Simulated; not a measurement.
The parent structure is KNbO₃ in the cubic perovskite structure (space group Pm-3m, No. 221; a = 3.996 Å).

Method: r2SCAN, without spin-orbit coupling, earlier PAW set.

For the base:

The smallest direct gap comes out as 2.63 eV and the pressure is 0.01 GPa.

One thing is altered: an isotropic linear strain of −1.17 %, atoms relaxed at fixed cell.

Task: How does this affect the energy relative to the base, smallest direct gap and pressure?

Result: The energy goes up by 10 meV/atom; the smallest direct gap increases by 0.07 eV (2.63 eV → 2.70 eV); the pressure increases by 7.45 GPa (0.01 GPa → 7.46 GPa).

Whether these cells are dynamically stable was not tested. Many cubic perovskites are stable only at high temperature; tilts and polar distortions were not tested. This is not the structure that KNbO3 has at room temperature and ambient pressure.
